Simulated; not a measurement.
Worked sum: formation energy of the neutral B_Si + Si_i in Si (diamond, Fd-3m)

Subject: the formation energy of the neutral B_Si + Si_i in Si (diamond, Fd-3m). Reaction: B (R-3m) + 64 Si (diamond) → cell A.

A: a supercell of 64 sites of Si (diamond, Fd-3m) with B on a Si site (5 Si at 2.04–2.24 Å); Si off the lattice sites (1 B at 2.04 Å and 6 Si at 2.52 Å); the closest two of these centres are 2.0 Å apart; an odd number of electrons; spin state with PBE: no moments. An isolated neutral defect with an odd number of electrons should keep one unpaired spin, so a state with a moment may lie lower than the one used here.

The program with PAW potentials; structures come from PBE relaxations, nuclei static, no net charge. The program runs with its default PAW set. Other levels take these structures. The lattices are those relaxed with PBE, so at other levels the solids can be strained, which adds to the spread. Larger cells are relaxed from a start prepared with the learned potential CHGNet till forces fall under 0.03 eV/Å, which some starts already meet. A dispersion term (D3(BJ), or D4 for r2SCAN) was computed beside these levels and is taken off wherever the name lacks it. The PAW files were made for PBE and serve at the other functionals too. Space groups of crystals are read within 0.01 Å. Mesh and cell size may move defect energies by 0.1 eV or more. Cell A has symmetry R3m within 0.02 Å and got no random move, so less symmetric positions, which may lie lower, weren't tried.

Total energies of the cells in eV, at zero smearing width. They compare only within one column; the weights balance every element.

| cell | atoms | weight | PBE | r2SCAN+D4 |
|---|---|---|---|---|
| A: Si:B_Si + Si_i | 65 | +1 | -40844.37760 | -41060.44350 |
| B (R-3m) | 12 | −1/12 | -1870.97243 | -1879.72278 |
| Si (diamond) | 64 | −1 | -40691.69042 | -40907.53775 |

PBE: (-40844.37760) − 1/12 × (-1870.97243) − (-40691.69042) = 3.227 eV.

r2SCAN+D4: (-41060.44350) − 1/12 × (-1879.72278) − (-40907.53775) = 3.738 eV.
